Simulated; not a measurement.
Take PdF2 in the rutile structure (space group P4_2/mnm, No. 136; a = 4.811 Å, c = 3.471 Å) as the base. Axes: x, y, z lie along a, b, c of the conventional cell.

All numbers come from DFT with PBEsol, PAW potentials and a 420 eV plane-wave cutoff, no spin-orbit coupling.

It is then changed as follows: the cell is scaled by 0.9840 in all directions; the atoms relax in the strained cell.

### Question
Predict the stress tensor and what it implies for the stiffness.

### Answer
Stress of the strained cell less that of the base (GPa, compression positive):
```
    5.7     0.0     0.0
    0.0     5.7     0.0
    0.0     0.0     7.6
```

Then B = −ΔP/(ΔV/V₀) with ΔV/V₀ = -0.0472 gives secant stiffness values (nonlinear terms included at this strain): B (at held cell shape, above the free-shape value) ≈ 135 GPa.

As a check, the harmonic strain energy −½ V₀ Δσ:ε is 13 meV/atom; the computed energy rise is 12 meV/atom.

Whether these cells are dynamically stable was not tested. Starting moments died away, wholly or in part, for the base; another magnetic solution may exist. No Hubbard U is applied, and correlation can decide whether such a compound is a metal. The final runs are not spin-polarised.
